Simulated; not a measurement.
Starting structure for Y on the 1x1 (0001) surface of hcp Ru, one in a 2x2 cell, started at the site 'bridge Ru-Ru (span 2.7 Å)'.

```yaml
crystal:
  lattice:
    - [5.44280, 0.00000, 0.00000]
    - [-2.72140, 4.71360, 0.00000]
    - [0.00000, 0.00000, 25.50000]
  atoms:
    - { symbol: Ru, position: [0.33333, 0.16667, 0.37633] }
    - { symbol: Ru, position: [0.33333, 0.66667, 0.37633] }
    - { symbol: Ru, position: [0.83333, 0.16667, 0.37633] }
    - { symbol: Ru, position: [0.83333, 0.66667, 0.37633] }
    - { symbol: Ru, position: [0.16667, 0.33333, 0.45766] }
    - { symbol: Ru, position: [0.16667, 0.83333, 0.45766] }
    - { symbol: Ru, position: [0.66667, 0.33333, 0.45766] }
    - { symbol: Ru, position: [0.66667, 0.83333, 0.45766] }
    - { symbol: Ru, position: [0.33333, 0.16667, 0.54234] }
    - { symbol: Ru, position: [0.33333, 0.66667, 0.54234] }
    - { symbol: Ru, position: [0.83333, 0.16667, 0.54234] }
    - { symbol: Ru, position: [0.83333, 0.66667, 0.54234] }
    - { symbol: Ru, position: [0.16667, 0.33333, 0.62367] }
    - { symbol: Ru, position: [0.16667, 0.83333, 0.62367] }
    - { symbol: Ru, position: [0.66667, 0.33333, 0.62367] }
    - { symbol: Ru, position: [0.66667, 0.83333, 0.62367] }
    - { symbol: Y, position: [0.16667, 0.08333, 0.74837] }
```

These are PBE (plane waves to 420 eV, PAW) values and carry that method's errors.

Slab: 17 atoms, 6.3 Å thick at the start under the adsorbate (thin: gaps and levels are the slab's own); k 6x6x1, smearing 0.1 eV, dipole-corrected; 8 atoms held, the rest relaxed; symmetry of the start imposed; no spin, no spin-orbit, no U, no dispersion correction. Held atoms (counted from 1): 1, 2, 3, 4, 5, 6, 7, 8.

Question: Which atoms move most when this structure relaxes, how far, and what energy is gained?

Answer: the energy falls by 2.30 eV. At the end it is bonded to 3 Ru, at 2.68 to 2.69 Å (the next Ru is 3.76 Å away). In PBE it is, or lies within 0.03 eV of, the lowest of the starts that converged. Moves over a fifth of the largest (Å, atoms counted from 1):…

```json
[
 {"atom": "Y17", "Δx": "0.66", "Δy": "0.38", "Δz": "-1.04"}
]
```

Path of the relaxation:

```json
[
 {"step": "1", "E − E_final (eV)": "2.302", "largest force component (eV/Å)": "2.367"},
 {"step": "2", "E − E_final (eV)": "1.745", "largest force component (eV/Å)": "2.622"},
 {"step": "4", "E − E_final (eV)": "0.658", "largest force component (eV/Å)": "2.275"},
 {"step": "5", "E − E_final (eV)": "0.275", "largest force component (eV/Å)": "1.183"},
 {"step": "6", "E − E_final (eV)": "0.110", "largest force component (eV/Å)": "0.137"},
 {"step": "7", "E − E_final (eV)": "0.066", "largest force component (eV/Å)": "0.138"},
 {"step": "9", "E − E_final (eV)": "0.006", "largest force component (eV/Å)": "0.061"},
 {"step": "10", "E − E_final (eV)": "0.000", "largest force component (eV/Å)": "0.010"}
]
```
